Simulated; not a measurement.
CaF2, response to strain

The parent structure is CaF$_{2}$ in the fluorite structure (space group Fm-3m, No. 225; a = 5.420 Å). Axes: x, y, z lie along the cube axes.

Strains are applied to the cell and any free atomic positions relax; under biaxial strain the out-of-plane vector relaxes too.

All numbers come from PBEsol, PAW, 420 eV (no SOC), earlier PAW set.

Candidates:
(a) biaxial strain +0.62 %, plane normal [001], relaxed out of plane
(b) uniaxial strain ε_yy = −1.31 %
(c) tensor shear ε_xz = −2.23 %

Notes on the quantities. energy relative to the base: free energy F.

Order them by energy relative to the base, highest first.

(c) tensor shear ε_xz = −2.23 % (+2.7 meV/atom), (b) uniaxial strain ε_yy = −1.31 % (+1.2 meV/atom), (a) biaxial strain +0.62 %, plane normal [001], relaxed out of plane (+0.6 meV/atom)

No phonon test of stability was made.
